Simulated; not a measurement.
The reference is InSb in the rock salt structure (space group Fm-3m, No. 225; a = 6.088 Å). Axes: x, y, z lie along the cube axes.

Level of theory: plane-wave PAW DFT at the r2SCAN level (unnamed code 500 eV), spin-orbit coupling left out.

One change was made to it. Results:

The energy increases by 11 meV/atom; the volume per atom decreases by 0.89 Å³, from 28.20 Å³ to 27.31 Å³; the pressure goes from zero to 2.0 GPa; the space group becomes P-1 (No. 2) (base: Fm-3m (No. 225)).

Name the change that was made.
A) strain (xx, yy, zz, yz, xz, xy) = (−0.71, +0.36, −0.35, −0.08, +0.99, −0.87) %
B) strain (xx, yy, zz, yz, xz, xy) = (+1.78, +1.29, +0.81, −1.61, +0.84, +0.51) %
C) strain (xx, yy, zz, yz, xz, xy) = (−0.45, −2.77, +0.09, −0.80, −1.71, −0.70) %

C, strain (xx, yy, zz, yz, xz, xy) = (−0.45, −2.77, +0.09, −0.80, −1.71, −0.70) %. For comparison, the energy relative to the base in the other runs: strain (xx, yy, zz, yz, xz, xy) = (+1.78, +1.29, +0.81, −1.61, +0.84, +0.51) % gives +8.1 meV/atom; strain (xx, yy, zz, yz, xz, xy) = (−0.71, +0.36, −0.35, −0.08, +0.99, −0.87) % gives +1.3 meV/atom.

Each relaxation kept the symmetry of its starting cell; stability was not tested.
